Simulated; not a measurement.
A run: PtS2 with a change (biaxial strain −1.00 %, plane normal [001], relaxed out of plane); PBEsol-D3(BJ) (plane waves to 420 eV, PAW, scalar-relativistic without spin-orbit coupling).

Input:

Input:
```yaml
crystal:
  lattice:
    - [3.5239320735, 0, 0]
    - [1.7619660367, 3.0518146969, 0]
    - [0, 0, 4.4043796986]
  atoms:
    - { symbol: Pt, position: [0, 0, 0] }
    - { symbol: S, position: [0.3333333333, 0.3333333333, 0.2713592685] }
    - { symbol: S, position: [0.6666666667, 0.6666666667, 0.7286407315] }
basis: { ecutwfc: 420, ecutrho_ratio: 4, xc_grid: 2, fft_grid_basis: typed }
kpoints: { mp_grid: { grid: [19, 19, 13] } }
hamiltonian:
  xc: pbesol
  dispersion: d3bj
  pseudopotentials: { kind: paw }
scf: { occupations: { method: fermi_dirac, width: 0.1 } }
relax: { f_tol: 0.005, max_steps: 50, cell: { stress_tol: 0.01, fix: [a, b, gamma] } }
output: { forces: true, stress: true }
checkpoint: { write: state.ck, write_every: 1000 }
```

Output (explanatory and most iteration lines left out):

```
Relaxation: its limit of steps is 50 (relax.max_steps)
Pseudopotential: Pt, paw, valence charge 18
Pseudopotential: S, paw, valence charge 6
Crystal: 3 atoms, lattice volume = 47.366 Å³
Basis set: ecut = 420 eV, 921 PW (Γ), exchange–correlation on 48×48×60 points (8 copies of the dense FFT grid, shifted against one another)
Bands: 19, of which v1, the nominal top of the filled ones, is band 15 counted from 1 (14 counted from 0)
Symmetry: 12 space group operations
Space group: P-3m1 (ITA 164), of the structure as read, at distance tolerance 3.6e-5 Å
k-points: 460 of 4693
Functional: x = pbesol(κ = 0.804, μ = 0.12345679012345678), c = pbesol(β = 0.046)
SCF iter   1: F=—  HF=-14156.076657 eV  |F-HF|=—  |Δ(HF+E_count)|=         —  Δρ=4.91e-3  dr2=1.19e-2  ethr=1.77e-3  ⟨swp⟩=5.1  Hψ=42334  notcnv=0
SCF iter   2: F=—  HF=-14156.075178 eV  |F-HF|=—  |Δ(HF+E_count)|=   1.48e-3  Δρ=2.88e-3  dr2=4.12e-3  ethr=3.97e-5  ⟨swp⟩=1.7  Hψ=13259  notcnv=0
SCF 1 converged in 7 iterations: F = -14156.074261 eV  dr2 = 7.83e-9
relax step   1: F+E_penalty+E_count = -14156.07426053 eV  Δ(F+E_penalty+E_count) = +0.000e0 eV  max|allowed force component| = 1.807e-1 eV/Å  Δτ_max = 0.0000 Å  P = +3.407 GPa  Ω = 47.366 Å³  fix = [a, b, gamma]  reactions: a +4.301, b +4.301 GPa  (7 SCF iters, dr2 threshold 1.00e-7 eV, accepted)
[... steps on the carried basis left out ...]
relax step   4: F+E_penalty+E_count = -14156.07693477 eV  Δ(F+E_penalty+E_count) = +7.810e-7 eV  max|allowed force component| = 5.924e-5 eV/Å  Δτ_max = 0.0004 Å  P = +1.962 GPa  Ω = 47.673 Å³  energy of the carried Pulay correction = -6.344e-5 eV  fix = [a, b, gamma]  reactions: a +2.939, b +2.939 GPa  (4 SCF iters, dr2 threshold 8.03e-10 eV, accepted)
Crystal: 3 atoms, lattice volume = 47.673 Å³
SCF iter   1: F=—  HF=-14156.076992 eV  |F-HF|=—  |Δ(HF+E_count)|=         —  Δρ=1.21e-5  dr2=1.09e-8  ethr=9.43e-8  ⟨swp⟩=3.0  Hψ=67413  notcnv=0
SCF iter   2: F=—  HF=-14156.076997 eV  |F-HF|=—  |Δ(HF+E_count)|=   5.91e-6  Δρ=6.15e-6  dr2=2.94e-9  ethr=3.62e-11  ⟨swp⟩=2.0  Hψ=15685  notcnv=0
SCF 5 converged in 6 iterations: F = -14156.076997 eV  dr2 = 2.82e-13
SCF converged after 6 iterations
Free energy (F): -14156.076997 eV
Internal energy: -14156.065667 eV  (E = F + TS)
E sigma→0 (E₀):  -14156.071332 eV
Entropy (-TS):   -0.011331 eV (-3.777 meV/atom)
Fermi energy:    13.885133 eV
  E_disp       = -1.255262  (pairwise vdW)
--- Forces (eV/Å), atoms counted from 1 ---
  atom   1  Pt    -0.00000000    -0.00000000     0.00000000
  atom   2  S     -0.00000000    -0.00000000     0.00004867
  atom   3  S      0.00000000     0.00000000    -0.00004867
--- Stress (GPa, compression-positive) ---
        2.938583       0.000000      -0.000000
        0.000000       2.938583      -0.000000
       -0.000000      -0.000000       0.007758
  P = ⅓ Tr σ = 1.9616 GPa (19.616 kbar)
--- Relaxed structure (4 steps of the walk, 4 accepted, 1 SCFs on fresh bases) ---
  cell:  # Å, volume = 47.6730 Å³
    - [3.5239320735220714, 2.8867551342697304e-11, -5.502236893715692e-33]
    - [1.7619660367360357, 3.0518146968953195, -7.476201931628492e-34]
    - [-6.876960158721686e-33, 2.8914491576443455e-33, 4.432891850794698]
  atoms:
    - { symbol: Pt, position: [1.4790866272801633e-36, -2.958173254602272e-36, 1.6410970392798404e-20] }
    - { symbol: S, position: [0.33333333333333337, 0.33333333333333337, 0.2728491757513917] }
    - { symbol: S, position: [0.6666666666666667, 0.6666666666666667, 0.7271508242486083] }
```

Spin-orbit coupling, missing from the scalar runs, can matter with Pt. No phonon test of stability was made. The final runs are not spin-polarised. The cell was made from PtS2 in the CdI2 type structure (space group P-3m1, No. 164; layered) by this change: biaxial strain −1.00 %, plane normal [001], relaxed out of plane.
